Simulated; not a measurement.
SiC (zinc blende; 3C polytype), cell Si32C32, begun in the crystal structure [in the run: it stayed crystalline; mean temperature 910 K (target 900 K)]; MD at a mean temperature of 910 K and a mean pressure of 0.1 GPa, 2.2 ps sampled (in preparation the cell's shape was held), k-points: Γ only, no spin polarisation or spin-orbit coupling.

Prepared at the same level. On the run's last frame a denser k-mesh moved the forces by 0.051 eV/Å rms, the static pressure by -0.18 GPa and the free energy by -64 meV/atom, which is about how far such values are converged. Warnings of the run: stress scf threshold loose, symmetry auto disabled.

Question: What first peak of g(C-Si); Si-C-Si angle; coordination of C (bonds up to C-Si 2.70 Å) does PBE give?

Answer: 
| Quantity | Value |
|---|---|
| first peak of g(C-Si) | 1.90 Å, height 10.2 |
| Si-C-Si angle | mean 109°, spread 4°, most frequent near 110° |
| coordination of C (bonds up to C-Si 2.70 Å) | 4.00 (4-fold 100 %) |
